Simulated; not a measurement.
The starting structures come from a database of crystals and need not be the phases stable at ambient conditions.

# Evanescent states of ZnS (R3m, not sure to be the ambient phase, 8 atoms a cell, 19.6 Å³ an atom) along the normal of (101)

All values below come from r2SCAN (plane waves, PAW).

No gap correction and no spin-orbit coupling.

Energies count from the valence-band top; κ is the least over a 8×4 mesh across the current.

| E (eV) | κ (1/Å) | where |
|---|---|---|
| 0.07 | 0.058 | Γ |
| 0.21 | 0.098 | Γ |
| 0.35 | 0.122 | Γ |
| 0.49 | 0.140 | Γ |
| 0.63 | 0.154 | Γ |
| 0.77 | … | Γ |
| 0.91 | … | Γ |
| 1.05 | … | Γ |
| 1.19 | … | Γ |
| 1.33 | … | Γ |
| 1.47 | … | Γ |
| 1.61 | … | Γ |
| 1.75 | … | Γ |
| 1.89 | … | Γ |
| 2.03 | … | Γ |
| 2.17 | 0.151 | Γ |
| 2.31 | 0.136 | Γ |
| 2.45 | 0.116 | Γ |
| 2.59 | 0.087 | Γ |
| 2.73 | 0.029 | Γ |

**Question.** Fill in the missing entries.

**Answer.** 
- 0.77, κ (1/Å): 0.164
- 0.91, κ (1/Å): 0.172
- 1.05, κ (1/Å): 0.177
- 1.19, κ (1/Å): 0.181
- 1.33, κ (1/Å): 0.183
- 1.47, κ (1/Å): 0.182
- 1.61, κ (1/Å): 0.180
- 1.75, κ (1/Å): 0.176
- 1.89, κ (1/Å): 0.170
- 2.03, κ (1/Å): 0.162
